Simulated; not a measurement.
A frame of ab initio MD of molten Hf39O80 on germanium (001), 556 fs into this leg, kinetic temperature 3084 K, at a set volume with crystal atoms held. The leg lasts 0.6 ps and starts with fresh velocities, so the frame isn't in equilibrium. It is a model cell: composition and starting density were chosen by hand.

```yaml
crystal:
  lattice:
    - [11.52000, 0.00000, 0.00000]
    - [0.00000, 11.52000, 0.00000]
    - [0.00000, 0.00000, 24.08430]
  atoms:
    - { symbol: Ge, position: [0.12500, 0.37500, 0.01246] }
    - { symbol: Ge, position: [0.37500, 0.12500, 0.01246] }
    - { symbol: Ge, position: [0.12500, 0.87500, 0.01246] }
    - { symbol: Ge, position: [0.37500, 0.62500, 0.01246] }
    - { symbol: Ge, position: [0.62500, 0.37500, 0.01246] }
    - { symbol: Ge, position: [0.87500, 0.12500, 0.01246] }
    - { symbol: Ge, position: [0.62500, 0.87500, 0.01246] }
    - { symbol: Ge, position: [0.87500, 0.62500, 0.01246] }
    - { symbol: Ge, position: [0.00000, 0.00000, 0.07225] }
    - { symbol: Ge, position: [0.25000, 0.25000, 0.07225] }
    - { symbol: Ge, position: [0.00000, 0.50000, 0.07225] }
    - { symbol: Ge, position: [0.25000, 0.75000, 0.07225] }
    - { symbol: Ge, position: [0.50000, 0.00000, 0.07225] }
    - { symbol: Ge, position: [0.75000, 0.25000, 0.07225] }
    - { symbol: Ge, position: [0.50000, 0.50000, 0.07225] }
    - { symbol: Ge, position: [0.75000, 0.75000, 0.07225] }
    - { symbol: Ge, position: [0.12500, 0.12500, 0.13204] }
    - { symbol: Ge, position: [0.37500, 0.37500, 0.13204] }
    - { symbol: Ge, position: [0.12500, 0.62500, 0.13204] }
    - { symbol: Ge, position: [0.37500, 0.87500, 0.13204] }
    - { symbol: Ge, position: [0.62500, 0.12500, 0.13204] }
    - { symbol: Ge, position: [0.87500, 0.37500, 0.13204] }
    - { symbol: Ge, position: [0.62500, 0.62500, 0.13204] }
    - { symbol: Ge, position: [0.87500, 0.87500, 0.13204] }
    - { symbol: Ge, position: [0.00000, 0.25000, 0.19183] }
    - { symbol: Ge, position: [0.25000, 0.00000, 0.19183] }
    - { symbol: Ge, position: [0.00000, 0.75000, 0.19183] }
    - { symbol: Ge, position: [0.25000, 0.50000, 0.19183] }
    - { symbol: Ge, position: [0.50000, 0.25000, 0.19183] }
    - { symbol: Ge, position: [0.75000, 0.00000, 0.19183] }
    - { symbol: Ge, position: [0.50000, 0.75000, 0.19183] }
    - { symbol: Ge, position: [0.75000, 0.50000, 0.19183] }
    - { symbol: Ge, position: [0.12500, 0.37500, 0.25162] }
    - { symbol: Ge, position: [0.37500, 0.12500, 0.25162] }
    - { symbol: Ge, position: [0.12500, 0.87500, 0.25162] }
    - { symbol: Ge, position: [0.37500, 0.62500, 0.25162] }
    - { symbol: Ge, position: [0.62500, 0.37500, 0.25162] }
    - { symbol: Ge, position: [0.87500, 0.12500, 0.25162] }
    - { symbol: Ge, position: [0.62500, 0.87500, 0.25162] }
    - { symbol: Ge, position: [0.87500, 0.62500, 0.25162] }
    - { symbol: Ge, position: [0.00000, 0.00000, 0.31141] }
    - { symbol: Ge, position: [0.25000, 0.25000, 0.31141] }
    - { symbol: Ge, position: [0.00000, 0.50000, 0.31141] }
    - { symbol: Ge, position: [0.25000, 0.75000, 0.31141] }
    - { symbol: Ge, position: [0.50000, 0.00000, 0.31141] }
    - { symbol: Ge, position: [0.75000, 0.25000, 0.31141] }
    - { symbol: Ge, position: [0.50000, 0.50000, 0.31141] }
    - { symbol: Ge, position: [0.75000, 0.75000, 0.31141] }
    - { symbol: Ge, position: [0.12500, 0.12500, 0.37120] }
    - { symbol: Ge, position: [0.37500, 0.37500, 0.37120] }
    - { symbol: Ge, position: [0.12500, 0.62500, 0.37120] }
    - { symbol: Ge, position: [0.37500, 0.87500, 0.37120] }
    - { symbol: Ge, position: [0.62500, 0.12500, 0.37120] }
    - { symbol: Ge, position: [0.87500, 0.37500, 0.37120] }
    - { symbol: Ge, position: [0.62500, 0.62500, 0.37120] }
    - { symbol: Ge, position: [0.87500, 0.87500, 0.37120] }
    - { symbol: Hf, position: [0.85015, 0.18943, 0.76946] }
    - { symbol: Hf, position: [0.48443, 0.67256, 0.79062] }
    - { symbol: Hf, position: [0.52890, 0.50821, 0.68825] }
    - { symbol: Hf, position: [0.73549, 0.14506, 0.91516] }
    - { symbol: Hf, position: [0.43809, 0.00248, 0.88783] }
    - { symbol: Hf, position: [0.51380, 0.29205, 0.49015] }
    - { symbol: Hf, position: [0.05537, 0.38601, 0.67173] }
    - { symbol: Hf, position: [0.10357, 0.89537, 0.74286] }
    - { symbol: Hf, position: [0.28692, 0.26694, 0.55588] }
    - { symbol: Hf, position: [0.21724, 0.21429, 0.70213] }
    - { symbol: Hf, position: [0.24498, 0.81102, 0.88189] }
    - { symbol: Hf, position: [0.58339, 0.01356, 0.49231] }
    - { symbol: Hf, position: [0.71240, 0.84764, 0.87785] }
    - { symbol: Hf, position: [0.36949, 0.95193, 0.75686] }
    - { symbol: Hf, position: [0.07854, 0.12021, 0.84286] }
    - { symbol: Hf, position: [0.29254, 0.26748, 0.92673] }
    - { symbol: Hf, position: [0.79331, 0.44432, 0.93519] }
    - { symbol: Hf, position: [0.97595, 0.35375, 0.53899] }
    - { symbol: Hf, position: [0.51716, 0.62599, 0.93056] }
    - { symbol: Hf, position: [0.56533, 0.91980, 0.66549] }
    - { symbol: Hf, position: [0.21974, 0.49044, 0.45960] }
    - { symbol: Hf, position: [0.49273, 0.57919, 0.53239] }
    - { symbol: Hf, position: [0.03526, 0.74176, 0.61971] }
    - { symbol: Hf, position: [0.73338, 0.79146, 0.56346] }
    - { symbol: Hf, position: [0.39436, 0.42262, 0.83127] }
    - { symbol: Hf, position: [0.31207, 0.15095, 0.43195] }
    - { symbol: Hf, position: [0.96811, 0.67915, 0.89898] }
    - { symbol: Hf, position: [0.36475, 0.83166, 0.54661] }
    - { symbol: Hf, position: [0.83601, 0.08950, 0.51536] }
    - { symbol: Hf, position: [0.26947, 0.62866, 0.60973] }
    - { symbol: Hf, position: [0.95654, 0.79880, 0.46605] }
    - { symbol: Hf, position: [0.53675, 0.19365, 0.75281] }
    - { symbol: Hf, position: [0.73454, 0.34093, 0.62128] }
    - { symbol: Hf, position: [0.13670, 0.45997, 0.89772] }
    - { symbol: Hf, position: [0.20145, 0.58568, 0.76461] }
    - { symbol: Hf, position: [0.79670, 0.53511, 0.47598] }
    - { symbol: Hf, position: [0.94647, 0.07807, 0.64499] }
    - { symbol: Hf, position: [0.78244, 0.71346, 0.74571] }
    - { symbol: Hf, position: [0.12071, 0.98361, 0.53272] }
    - { symbol: O, position: [0.69942, 0.81664, 0.64344] }
    - { symbol: O, position: [0.49043, 0.03641, 0.80802] }
    - { symbol: O, position: [0.51731, 0.35511, 0.72431] }
    - { symbol: O, position: [0.21365, 0.36260, 0.65584] }
    - { symbol: O, position: [0.81903, 0.70264, 0.87484] }
    - { symbol: O, position: [0.64524, 0.50085, 0.93466] }
    - { symbol: O, position: [0.91335, 0.36311, 0.61867] }
    - { symbol: O, position: [0.28348, 0.02797, 0.38241] }
    - { symbol: O, position: [0.92699, 0.08437, 0.86935] }
    - { symbol: O, position: [0.75363, 0.93730, 0.95329] }
    - { symbol: O, position: [0.09186, 0.80545, 0.53099] }
    - { symbol: O, position: [0.28788, 0.58805, 0.68858] }
    - { symbol: O, position: [0.44678, 0.14400, 0.49996] }
    - { symbol: O, position: [0.30563, 0.32826, 0.44326] }
    - { symbol: O, position: [0.87486, 0.67514, 0.48547] }
    - { symbol: O, position: [0.33946, 0.86257, 0.95260] }
    - { symbol: O, position: [0.60576, 0.51962, 0.19365] }
    - { symbol: O, position: [0.02205, 0.91650, 0.66797] }
    - { symbol: O, position: [0.49473, 0.28722, 0.82422] }
    - { symbol: O, position: [0.26633, 0.91096, 0.69701] }
    - { symbol: O, position: [0.75987, 0.20681, 0.68704] }
    - { symbol: O, position: [0.79591, 0.06609, 0.58967] }
    - { symbol: O, position: [0.22459, 0.48244, 0.82654] }
    - { symbol: O, position: [0.28496, 0.12350, 0.88120] }
    - { symbol: O, position: [0.93961, 0.75436, 0.97293] }
    - { symbol: O, position: [0.70252, 0.43758, 0.67412] }
    - { symbol: O, position: [0.39624, 0.53886, 0.76500] }
    - { symbol: O, position: [0.70675, 0.07795, 0.45175] }
    - { symbol: O, position: [0.62553, 0.00253, 0.88602] }
    - { symbol: O, position: [0.54753, 0.27369, 0.40337] }
    - { symbol: O, position: [0.83630, 0.28601, 0.90070] }
    - { symbol: O, position: [0.91140, 0.72121, 0.68652] }
    - { symbol: O, position: [0.06347, 0.47597, 0.47795] }
    - { symbol: O, position: [0.99744, 0.24232, 0.80108] }
    - { symbol: O, position: [0.29937, 0.95501, 0.50868] }
    - { symbol: O, position: [0.10742, 0.46302, 0.73879] }
    - { symbol: O, position: [0.18112, 0.13601, 0.49027] }
    - { symbol: O, position: [0.12638, 0.30859, 0.56834] }
    - { symbol: O, position: [0.48343, 0.06056, 0.71269] }
    - { symbol: O, position: [0.63792, 0.56712, 0.75834] }
    - { symbol: O, position: [0.64919, 0.65136, 0.51408] }
    - { symbol: O, position: [0.55730, 0.79963, 0.87731] }
    - { symbol: O, position: [0.48558, 0.55306, 0.86168] }
    - { symbol: O, position: [0.44049, 0.70778, 0.59423] }
    - { symbol: O, position: [0.68282, 0.23275, 0.55056] }
    - { symbol: O, position: [0.75832, 0.62862, 0.39654] }
    - { symbol: O, position: [0.73842, 0.83815, 0.78796] }
    - { symbol: O, position: [0.68817, 0.17203, 0.80547] }
    - { symbol: O, position: [0.16980, 0.76192, 0.78158] }
    - { symbol: O, position: [0.60956, 0.75128, 0.96941] }
    - { symbol: O, position: [0.78555, 0.38676, 0.53594] }
    - { symbol: O, position: [0.12791, 0.90571, 0.85196] }
    - { symbol: O, position: [0.96102, 0.50186, 0.90995] }
    - { symbol: O, position: [0.68775, 0.21587, 0.98644] }
    - { symbol: O, position: [0.13997, 0.29834, 0.87786] }
    - { symbol: O, position: [0.17205, 0.65990, 0.88425] }
    - { symbol: O, position: [0.50074, 0.80794, 0.72354] }
    - { symbol: O, position: [0.96941, 0.96653, 0.48775] }
    - { symbol: O, position: [0.89711, 0.04747, 0.75172] }
    - { symbol: O, position: [0.01723, 0.58672, 0.62769] }
    - { symbol: O, position: [0.99660, 0.80269, 0.38798] }
    - { symbol: O, position: [0.87710, 0.42753, 0.43187] }
    - { symbol: O, position: [0.27254, 0.14424, 0.61030] }
    - { symbol: O, position: [0.19796, 0.04174, 0.77165] }
    - { symbol: O, position: [0.03837, 0.21726, 0.68640] }
    - { symbol: O, position: [0.47286, 0.46909, 0.45879] }
    - { symbol: O, position: [0.41659, 0.71470, 0.48580] }
    - { symbol: O, position: [0.20016, 0.78940, 0.60413] }
    - { symbol: O, position: [0.88763, 0.77455, 0.57324] }
    - { symbol: O, position: [0.05982, 0.10238, 0.59255] }
    - { symbol: O, position: [0.42508, 0.37020, 0.54813] }
    - { symbol: O, position: [0.32971, 0.45534, 0.90870] }
    - { symbol: O, position: [0.27381, 0.53661, 0.54555] }
    - { symbol: O, position: [0.34657, 0.76442, 0.82051] }
    - { symbol: O, position: [0.50291, 0.92386, 0.58063] }
    - { symbol: O, position: [0.50612, 0.03583, 0.42643] }
    - { symbol: O, position: [0.95263, 0.22325, 0.48991] }
    - { symbol: O, position: [0.30743, 0.25430, 0.76308] }
    - { symbol: O, position: [0.48425, 0.50973, 0.61415] }
    - { symbol: O, position: [0.71636, 0.93389, 0.52499] }
```

Level of theory: PBE, scalar-relativistic without spin-orbit coupling (plane waves to 420 eV, PAW). Sampling: the zone centre alone; Fermi-Dirac width 0.1 eV; no spin polarisation. One k-point is coarse where levels lie close to the Fermi energy, as here: forces can move by some tenths of an eV/Å on a denser mesh.

Question: List the forces that the calculation returns.

Answer: 
| atom | Fx | Fy | Fz |
|---|---|---|---|
| Ge1 | 0.41 | -0.17 | -0.21 |
| Ge2 | 0.25 | 0.12 | -0.41 |
| Ge3 | 0.09 | 0.02 | -0.95 |
| Ge4 | -1.41 | -0.12 | 1.26 |
| Ge5 | 0.60 | -0.54 | 0.86 |
| Ge6 | 0.54 | -0.08 | 0.04 |
| Ge7 | 2.37 | 0.42 | -0.75 |
| Ge8 | -1.09 | -0.27 | 0.32 |
| Ge9 | 0.15 | -0.16 | 0.09 |
| Ge10 | 0.08 | 0.23 | -0.16 |
| Ge11 | 0.39 | 0.28 | 0.17 |
| Ge12 | -0.03 | -0.32 | -0.01 |
| Ge13 | -0.70 | 0.60 | -0.14 |
| Ge14 | 0.46 | 0.01 | 0.72 |
| Ge15 | -0.75 | 0.19 | -0.10 |
| Ge16 | 0.61 | 0.16 | 0.37 |
| Ge17 | -0.10 | -0.10 | -0.12 |
| Ge18 | 0.05 | 0.10 | 0.08 |
| Ge19 | 0.20 | -0.01 | 0.08 |
| Ge20 | -0.04 | -0.30 | 0.00 |
| Ge21 | 0.20 | 0.03 | -0.01 |
| Ge22 | -0.11 | -0.04 | -0.24 |
| Ge23 | -1.25 | 1.14 | -1.37 |
| Ge24 | 0.05 | 0.01 | 0.15 |
| Ge25 | 0.02 | 0.05 | 0.21 |
| Ge26 | 0.04 | 0.18 | 0.06 |
| Ge27 | 0.08 | 0.09 | -0.02 |
| Ge28 | 0.01 | 0.03 | -0.02 |
| Ge29 | -0.17 | -0.32 | -0.10 |
| Ge30 | -0.08 | -0.08 | -0.05 |
| Ge31 | -0.11 | 0.41 | -0.01 |
| Ge32 | 6.27 | -1.13 | 0.75 |
| Ge33 | 0.04 | 0.21 | -0.03 |
| Ge34 | 0.05 | 0.11 | -0.05 |
| Ge35 | 0.05 | -0.14 | -0.02 |
| Ge36 | -0.14 | 0.17 | 0.04 |
| Ge37 | -0.09 | -0.66 | 0.61 |
| Ge38 | 0.40 | 0.11 | -0.08 |
| Ge39 | 0.06 | 0.21 | -0.13 |
| Ge40 | -0.29 | 0.05 | 0.08 |
| Ge41 | -0.20 | 0.36 | -0.47 |
| Ge42 | 0.13 | -0.38 | -0.46 |
| Ge43 | 0.03 | 0.07 | 0.21 |
| Ge44 | -0.48 | -0.17 | -0.14 |
| Ge45 | 0.07 | -0.47 | -0.75 |
| Ge46 | 0.25 | -0.24 | 0.61 |
| Ge47 | 0.29 | -0.52 | 0.12 |
| Ge48 | -0.35 | 0.59 | -0.92 |
| Ge49 | -1.11 | -0.23 | -0.63 |
| Ge50 | 0.24 | 1.36 | -0.83 |
| Ge51 | 0.87 | -0.24 | -0.07 |
| Ge52 | 0.09 | 0.48 | 0.32 |
| Ge53 | -0.93 | 0.99 | 0.96 |
| Ge54 | 0.75 | -2.74 | -7.72 |
| Ge55 | -3.99 | 1.05 | -2.14 |
| Ge56 | -4.63 | 3.08 | -2.33 |
| Hf57 | -3.52 | 2.13 | 0.36 |
| Hf58 | 1.69 | 1.67 | 1.57 |
| Hf59 | 1.79 | -2.80 | 3.37 |
| Hf60 | 2.03 | -1.44 | -1.02 |
| Hf61 | 1.10 | 0.88 | 0.09 |
| Hf62 | 4.77 | 3.48 | -0.58 |
| Hf63 | -2.33 | 3.43 | -2.11 |
| Hf64 | 1.50 | 1.42 | 0.32 |
| Hf65 | -2.19 | -3.03 | 1.60 |
| Hf66 | 2.37 | -2.61 | -1.79 |
| Hf67 | 0.11 | 0.52 | 2.23 |
| Hf68 | -3.93 | 0.90 | 2.87 |
| Hf69 | 0.43 | 1.99 | 0.91 |
| Hf70 | -0.09 | -0.77 | 1.18 |
| Hf71 | 0.07 | 0.45 | 0.56 |
| Hf72 | -0.18 | -1.46 | 0.67 |
| Hf73 | 3.34 | -2.20 | -0.11 |
| Hf74 | -0.06 | 0.62 | -2.94 |
| Hf75 | 2.57 | 2.16 | 1.89 |
| Hf76 | -0.86 | -1.40 | -1.60 |
| Hf77 | 1.05 | 0.68 | 0.97 |
| Hf78 | -1.62 | -0.33 | -2.07 |
| Hf79 | -4.57 | 4.11 | -0.26 |
| Hf80 | -2.90 | -2.21 | 0.20 |
| Hf81 | 0.39 | -2.12 | -1.48 |
| Hf82 | 0.56 | -1.55 | 2.88 |
| Hf83 | 2.42 | 0.68 | 2.28 |
| Hf84 | 1.37 | -1.65 | -0.15 |
| Hf85 | 0.39 | 1.63 | -3.12 |
| Hf86 | 2.39 | 0.21 | 3.38 |
| Hf87 | 5.16 | 3.57 | 0.80 |
| Hf88 | 2.50 | 3.19 | 5.70 |
| Hf89 | 3.35 | -6.73 | -4.42 |
| Hf90 | 0.42 | 1.45 | 0.49 |
| Hf91 | 1.71 | 2.14 | -1.70 |
| Hf92 | -3.80 | 0.10 | 0.99 |
| Hf93 | -2.71 | -0.98 | 2.78 |
| Hf94 | 1.03 | -2.49 | -2.75 |
| Hf95 | 1.63 | 2.00 | -0.54 |
| O96 | -1.42 | 0.86 | 1.04 |
| O97 | -2.49 | -0.12 | 1.41 |
| O98 | -0.36 | 0.05 | -1.94 |
| O99 | 1.67 | -0.90 | 0.73 |
| O100 | -1.87 | -0.02 | -1.24 |
| O101 | -3.11 | 2.01 | -0.99 |
| O102 | -0.10 | -0.60 | 0.68 |
| O103 | -0.83 | -2.08 | -1.64 |
| O104 | -0.32 | -0.59 | 0.48 |
| O105 | -0.15 | -0.35 | 1.19 |
| O106 | -1.43 | 0.57 | -2.42 |
| O107 | -1.07 | 0.67 | -0.57 |
| O108 | -2.23 | 0.23 | 1.44 |
| O109 | -0.81 | 0.07 | 1.44 |
| O110 | -1.85 | -3.77 | 1.74 |
| O111 | 0.39 | 0.89 | -3.30 |
| O112 | -4.49 | 0.62 | 0.09 |
| O113 | -0.20 | 0.94 | -0.46 |
| O114 | -0.78 | 0.15 | 1.38 |
| O115 | -1.20 | -0.55 | 0.39 |
| O116 | 0.91 | 0.64 | -0.20 |
| O117 | 3.24 | -0.15 | 3.61 |
| O118 | -0.38 | -0.52 | -0.45 |
| O119 | 1.06 | -0.38 | 0.60 |
| O120 | 1.46 | -0.89 | -0.70 |
| O121 | -3.04 | 5.85 | 3.19 |
| O122 | 0.30 | 0.50 | -0.35 |
| O123 | 2.60 | 1.95 | -0.75 |
| O124 | -1.67 | 2.30 | 0.16 |
| O125 | -0.82 | -1.15 | 0.25 |
| O126 | -1.98 | 1.52 | 0.60 |
| O127 | -1.29 | 0.48 | 2.92 |
| O128 | -0.13 | -1.08 | 1.48 |
| O129 | 1.39 | 0.38 | -0.70 |
| O130 | -2.42 | 1.37 | -0.82 |
| O131 | -2.45 | -0.19 | -0.14 |
| O132 | 1.68 | 0.39 | 0.28 |
| O133 | -0.69 | 1.64 | -0.44 |
| O134 | -0.37 | -3.07 | -4.19 |
| O135 | -0.38 | 3.96 | -0.35 |
| O136 | 1.00 | -0.60 | 1.39 |
| O137 | -2.68 | -2.87 | -1.97 |
| O138 | 0.83 | 1.68 | -3.33 |
| O139 | -1.77 | -1.26 | 1.07 |
| O140 | -3.34 | -1.51 | -1.44 |
| O141 | 3.47 | -2.14 | 3.47 |
| O142 | -0.29 | 1.11 | 1.24 |
| O143 | 0.56 | 0.37 | -1.03 |
| O144 | -2.33 | -1.85 | -2.92 |
| O145 | -0.37 | -1.30 | -0.08 |
| O146 | 1.42 | 4.69 | -1.11 |
| O147 | -1.96 | 2.46 | -0.20 |
| O148 | 1.15 | 1.18 | -1.02 |
| O149 | -1.53 | -0.98 | -1.58 |
| O150 | 0.57 | -1.51 | 0.97 |
| O151 | -3.23 | -2.14 | 1.36 |
| O152 | -0.22 | 0.82 | 0.18 |
| O153 | -0.59 | 2.59 | 1.13 |
| O154 | 2.41 | -4.08 | -2.13 |
| O155 | 2.82 | -4.31 | -0.39 |
| O156 | 4.71 | -3.42 | 0.91 |
| O157 | 0.16 | 1.10 | 4.93 |
| O158 | 1.27 | 1.14 | 1.60 |
| O159 | -1.24 | 0.37 | -0.46 |
| O160 | -0.21 | -0.62 | 0.94 |
| O161 | 1.12 | 0.71 | 1.48 |
| O162 | -0.47 | 0.65 | 1.81 |
| O163 | 3.48 | -1.18 | 0.99 |
| O164 | 2.51 | 0.42 | 0.64 |
| O165 | -0.08 | -2.01 | -2.34 |
| O166 | -0.02 | -1.02 | 0.54 |
| O167 | -0.59 | -3.34 | 1.78 |
| O168 | -0.37 | -0.96 | -3.31 |
| O169 | 3.50 | -0.27 | -1.64 |
| O170 | 0.68 | 0.43 | 0.90 |
| O171 | -1.30 | -0.98 | -3.24 |
| O172 | -1.72 | -1.28 | 1.50 |
| O173 | 0.39 | 0.48 | -0.29 |
| O174 | 0.65 | 0.05 | -1.29 |
| O175 | 1.73 | -1.41 | -0.64 |
(forces in eV/Å)
